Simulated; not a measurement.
## Response to strain in InP

The reference is InP in the zinc blende structure (space group F-43m, No. 216; a = 5.960 Å). Axes: x, y, z lie along the cube axes.

Strains are applied to the cell and any free atomic positions relax; under biaxial strain the out-of-plane vector relaxes too.

Level of theory: DFT with PBE, PAW potentials and a 420 eV plane-wave cutoff, spin-orbit coupling left out, earlier PAW set.

Notes on the quantities. pressure: mean of the normal stresses, compression positive.

```tsv
case	pressure	volume per atom	band gap
base	0.00 GPa	26.46 Å³	0.44 eV
biaxial strain −2.22 %, plane normal [001], relaxed out of plane	1.34 GPa	25.88 Å³	0.48 eV
biaxial strain −1.22 %, plane normal [001], relaxed out of plane	0.71 GPa	26.15 Å³	…
biaxial strain −1.70 %, plane normal [111], relaxed out of plane	1.55 GPa	25.82 Å³	0.50 eV
isotropic strain −4.11 %	10.04 GPa	23.33 Å³	1.12 eV
isotropic strain −2.32 %	…	24.66 Å³	0.82 eV
isotropic strain +0.69 %	-1.17 GPa	27.01 Å³	0.33 eV
uniaxial strain ε_xx = +1.56 %	-0.89 GPa	26.87 Å³	0.33 eV
uniaxial strain ε_yy = +4.13 %	-2.21 GPa	27.55 Å³	…
tensor shear ε_xy = −1.59 %	0.01 GPa	26.45 Å³	0.33 eV
```

Q: Some entries are withheld; estimate them.

A: 
- biaxial strain −1.22 %, plane normal [001], relaxed out of plane, band gap: 0.46 eV
- isotropic strain −2.32 %, pressure: 4.94 GPa
- uniaxial strain ε_yy = +4.13 %, band gap: 0.15 eV

Gaps are Kohn–Sham eigenvalue differences; semilocal functionals usually give less than the measured gap. No phonon test of stability was made. The zero or small gap of InP under uniaxial strain ε_yy = +4.13 % can change with the level of theory.
